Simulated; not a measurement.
## Unnamed-code run on Ti (P6_3/mmc, 2 atoms in the cell): self-consistent single point

Method of the run: PBE, PAW files (plane waves; the unnamed code).

Input:

Unnamed-code input:
```yaml
crystal:
  lattice:
    - [1.47500000, -2.55477494, 0.00000000]
    - [1.47500000, 2.55477494, 0.00000000]
    - [0.00000000, 0.00000000, 4.68000000]
  atoms:
    - { symbol: Ti, position: [0.33333333, 0.66666667, 0.25000000] }
    - { symbol: Ti, position: [0.66666667, 0.33333333, 0.75000000] }
kpoints:
  mp_grid:
    grid: [13, 13, 7]
hamiltonian:
  xc: pbe
  pseudopotentials:
    paw: { folder: ./paw }
    kind: paw
scf:
  occupations:
    method: fermi_dirac
    width: 0.1 eV
output:
  forces: true
  eigenvalues: true
  stress: true
```

Output, abridged:

```
WARN basis.ecutwfc = 420 eV, the default
Pseudopotentials: kind: paw
Pseudopotential: Ti, paw, valence charge 12
Crystal: 2 atoms, lattice volume = 35.271 Å³
Basis set: ecut = 420 eV, 687 PW (Γ), exchange–correlation on 40×40×64 points (8 copies of the dense FFT grid, shifted against one another)
Bands: 16, of which v1, the nominal top of the filled ones, is band 12 counted from 1 (11 counted from 0)
Symmetry: 24 space group operations
Space group: P63/mmc (ITA 194), of the structure as read, at distance tolerance 3.3e-5 Å
k-points: 84 of 1183
Initial density: superposition of atomic densities (chi_scale 0.1, normalization cell)
Initial wavefunctions: pseudopotential atomic-orbital guess
Eigensolver: davidson
Functional: x = pbe(κ = 0.804, μ = 0.2195149727645171), c = pbe(β = 0.06672455060314922)
SCF iter   1: F=—  HF=-4999.765321 eV  |F-HF|=—  |Δ(HF+E_count)|=         —  Δρ=5.86e-2  dr2=1.28e0  ethr=3.10e-3  ⟨swp⟩=3.2  Hψ=5154  notcnv=0
all-band conjugate gradients solve this SCF's bands
preconditioner: auto → none
SCF iter   2: F=—  HF=-4999.469759 eV  |F-HF|=—  |Δ(HF+E_count)|=   2.96e-1  Δρ=2.96e-2  dr2=3.46e-1  ethr=3.10e-3  ⟨swp⟩=2.5  Hψ=2587  notcnv=0
SCF iter   3: F=—  HF=-4999.370098 eV  |F-HF|=—  |Δ(HF+E_count)|=   9.97e-2  Δρ=1.75e-3  dr2=7.10e-4  ethr=1.44e-3  ⟨swp⟩=2.2  Hψ=2075  notcnv=0
SCF iter   4: F=—  HF=-4999.370858 eV  |F-HF|=—  |Δ(HF+E_count)|=   7.60e-4  Δρ=3.24e-4  dr2=2.53e-5  ethr=2.96e-6  ⟨swp⟩=2.1  Hψ=2340  notcnv=0
SCF iter   5: F=—  HF=-4999.370911 eV  |F-HF|=—  |Δ(HF+E_count)|=   5.30e-5  Δρ=2.26e-5  dr2=1.56e-7  ethr=1.06e-7  ⟨swp⟩=2.3  Hψ=1958  notcnv=0
SCF iter   6: F=-4999.370911 eV  HF=-4999.370911 eV  |F-HF|=1.48e-9  |Δ(HF+E_count)|=   5.75e-8  Δρ=3.77e-6  dr2=2.75e-9  ethr=4.17e-10  ⟨swp⟩=4.4  Hψ=5151  notcnv=0
SCF 1 converged in 6 iterations: F = -4999.370911 eV  dr2 = 2.75e-9
SCF converged after 6 iterations
Free energy (F): -4999.370911 eV
Harris-Foulkes:  -4999.370911 eV  (|F-HF|=1.48e-9)
Internal energy: -4999.292575 eV  (E = F + TS)
E sigma→0 (E₀):  -4999.331743 eV
Entropy (-TS):   -0.078336 eV (-39.168 meV/atom)
Fermi energy:    13.034624 eV
--- Per-component energies (eV) ---
  E_band       = -322.954345
  E_kinetic    = 561.370113
  E_local      = -1762.430360  (includes V_loc(G=0)·N_el)
  E_nonlocal   = 120.756398
  E_hartree    = 697.642769
  E_xc         = -232.034993
  E_vxc        = -290.520433  (∫ρ·V_xc dr)
  E_paw        = -2084.117473  (= ΣΔE_a)
  E_vpaw       = -347.416535  (= ΣTr[D̂ρ^β])
  E_aug_tail   = -0.000163  (compensation charges beyond the density's cutoff)
  E_ewald      = -2300.478866
  E_smearing   = -0.078336  (= −TS)
  E_closure    = -0.000000  (closes the sum)
  Σ components = -4999.370911   (vs F -4999.370911, Δ=0.00e0)
--- Forces (eV/Å), atoms counted from 1 ---
  atom   1  Ti     0.00000000     0.00000000     0.00000000
  atom   2  Ti    -0.00000000     0.00000000     0.00000000
  max |Σ_I F_I| component: 7.40e-17 eV/Å
--- Stress (GPa, compression-positive) ---
       -1.318566       0.000000       0.000000
        0.000000      -1.318566      -0.000000
        0.000000      -0.000000      -1.518728
  P = ⅓ Tr σ = -1.3853 GPa (-13.853 kbar)
  The stress holds the Pulay correction. Without it, at fixed plane waves, as pw.x and ABINIT print it: P = -1.4216 GPa
--- Band table (eV; the first three rows and the last of 84) ---
  k-point 0: bands = ["-43.7772", "-43.6483", "-20.3620", "-19.7552", "-19.7552", "-19.6862", "-19.6593", "-19.6593", "6.9055", "10.4082", "13.7635", "13.8262", "13.8262", "13.9309", "14.3122", "14.3122"]
  k-point 1: bands = ["-43.7709", "-43.6547", "-20.3297", "-19.7505", "-19.7505", "-19.7210", "-19.6641", "-19.6641", "7.0743", "10.3104", "13.4979", "13.7532", "13.7532", "13.8382", "14.2232", "14.2232"]
  k-point 2: bands = ["-43.7532", "-43.6728", "-20.2387", "-19.8176", "-19.7373", "-19.7373", "-19.6775", "-19.6775", "7.5616", "9.9155", "13.1051", "13.5903", "13.6688", "13.6688", "14.0197", "14.0197"]
  k-point 83: bands = ["-43.6382", "-43.6355", "-20.1904", "-20.1843", "-20.0272", "-19.9814", "-19.7904", "-19.7806", "11.6043", "11.6447", "12.1057", "12.2406", "12.7959", "12.9061", "14.5683", "14.8952"]
```

The run converged in 6 iterations.

The starting cell has typed, rounded lattice constants, without a prior relaxation at this level. Spin polarisation is off. The unnamed code's pressure includes its estimate of the finite-basis (Pulay) stress.
